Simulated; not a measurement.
Consider ZnCu₂SnS₄ (space group I-4, No. 82).

```
CELL_PARAMETERS angstrom
     -2.73414     2.73414     5.46751
      2.73414    -2.73414     5.46751
      2.73414     2.73414    -5.46751
ATOMIC_POSITIONS crystal
  Cu 0.00000 0.00000 0.00000
  Cu 0.75000 0.25000 0.50000
  Zn 0.25000 0.75000 0.50000
  Sn 0.50000 0.50000 0.00000
  S  0.37106 0.89568 0.00795
  S  0.10432 0.11226 0.47538
  S  0.88774 0.36311 0.99205
  S  0.63689 0.62894 0.52462
```

Cartesian axes are those of the cell as printed.

The values are results of PBE (PAW, without spin-orbit coupling), not measurements.

Base values:

```
Item                            Result
-----------------------------  -------
Pressure                       0.0 GPa
Shortest interatomic distance  2.317 Å
Band gap                          zero
```

The change: tensor shear ε_xz = +0.40 % (engineering shear γ = 0.0080); the atoms relax in the strained cell.

### Question
Predict the new pressure, energy relative to the base, shortest interatomic distance and band gap.

### Answer
The pressure (mean of the normal stresses, compression positive) remains 0.0 GPa; the energy hardly moves; the shortest interatomic distance hardly moves (2.317 Å against 2.316 Å); the band gap is still zero.

Stability against distortions was not tested. The final runs are not spin-polarised. Gaps under 0.05 eV, about the width of the smearing, are given as zero. A zero or small gap of ZnCu2SnS4 can be the functional's error rather than a property of the material.
